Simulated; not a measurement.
**PBE against PBEsol: LiF, holes 1.5×10^21 cm⁻³**

The parent structure is LiF in the rock salt structure (space group Fm-3m, No. 225; a = 4.068 Å).

(Cell as relaxed with PBE.)

Levels (PAW): PBE (420 eV, scalar-relativistic without spin-orbit coupling); PBEsol (420 eV, no spin-orbit coupling).

Each level relaxes its own structure.

```
base                     PBE   PBEsol
-------------------  -------  -------
volume per atom      8.42 Å³  8.05 Å³
lattice parameter a  4.068 Å  4.008 Å
band gap             8.83 eV  9.05 eV
```

Modification: holes 1.5×10^21 cm⁻³, on a uniform background at fixed cell.

```csv
quantity,PBE,PBEsol
gap between the host's bands,8.91 eV,[?]
Fermi level relative to the doped band's edge (positive inside the band; to 0.05 eV),0.00 eV,[?]
gap character,direct at Γ,[?]
shift of the gap caused by the change,+0.08 eV,[?]
```

Question: Predict the PBEsol column.

Answer: 
- gap between the host's bands, PBEsol: 9.13 eV
- Fermi level relative to the doped band's edge (positive inside the band; to 0.05 eV), PBEsol: 0.00 eV
- gap character, PBEsol: direct at Γ
- shift of the gap caused by the change, PBEsol: +0.08 eV

PBE's gap between the host's bands lies 0.22 eV below PBEsol's; the two agree on the Fermi level from band edge, gap character and shift of the gap caused by the change. Neither level is exact; PBEsol is the comparison here, not a measurement.

Carriers are added with a uniform compensating background; total energy and stress of such cells depend on the potential's zero and are not compared; many-body gap narrowing is missing at this level. All runs are without spin polarisation: neither a magnetic state of the holes, which is possible in such a flat F 2p valence band, nor stability against distortions was tested.
